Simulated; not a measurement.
**Generalised stacking-fault line: Ta (bcc), {112} plane, cut in the gap of 1.36 Å, slip along 1/2<111>**

All values below come from PBE (plane waves to 420 eV, PAW).

One fault in a tilted periodic cell of 12 layers (16.267 Å high, held); atoms relax along the normal alone, which with the held height raises the peaks somewhat. Slip vector 2.876 Å long. k-points: Γ-centred 14×9×3 mesh; occupations: Fermi-Dirac, 0.10 eV; spin polarisation not allowed. Spin-orbit coupling is left out.

```
fraction of slip | γ (mJ/m²)
    0.000 |  0
    0.083 | ### 80
    0.167 | ########## 274
    0.250 | ################# 485
    0.333 | ####################### 658
    0.417 | ############################ 777
    0.500 | ############################## 843
    0.583 | ############################## 842
    0.667 | ########################### 762
    0.750 | ##################### 597
    0.833 | ############ 332
    0.917 | ### 93
```

The highest fault energy on the line comes out as 843 mJ/m² at 0.50 of the slip. The inner minima (faults that can rest on this line) comes out as none on the points computed and the steepest rise (ideal shear stress of rigid slip, from neighbouring points) is 8.8 GPa. The pressure of the held cell at the peak is 1.35 GPa.
